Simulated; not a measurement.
Band offset of Si/ZnS (110) on Si by the potential line-up, from a (110) superlattice of 4 layers of Si and 4 of ZnS (both in the zinc blende type), in-plane lattice that of Si; the cell holds Si8Zn4S4. Offsets are the edge of ZnS less that of Si.

Methods: PBE (plane waves to 420 eV, PAW); HSE06 (plane waves to 420 eV, PAW). Geometries and values that name no level are of the first. No spin–orbit coupling; PBE gaps are too small against experiment. Its k-point mesh 6×5×2, Fermi–Dirac width 0.01 eV. HSE06 ran on meshes of its own (5×4×5); its edges and gaps are taken over the mesh and over extra points off it, mostly where PBE has its edges.

| quantity (eV) | Si | ZnS |
|---|---|---|
| valence edge over the bulk's mean potential (HSE06) | 4.333 | 1.431 |
| conduction edge over the same (HSE06) | 5.494 | 4.603 |

In the superlattice the mean electrostatic potential energy in ZnS lies +1.160 eV against that in Si (PBE).

Q: Work out the offsets and the type of alignment.

A: Valence: 1.431 − (4.333) + (+1.160) = -1.74 eV. Conduction: 4.603 − (5.494) + (+1.160) = +0.27 eV. The junction is type I (straddling).
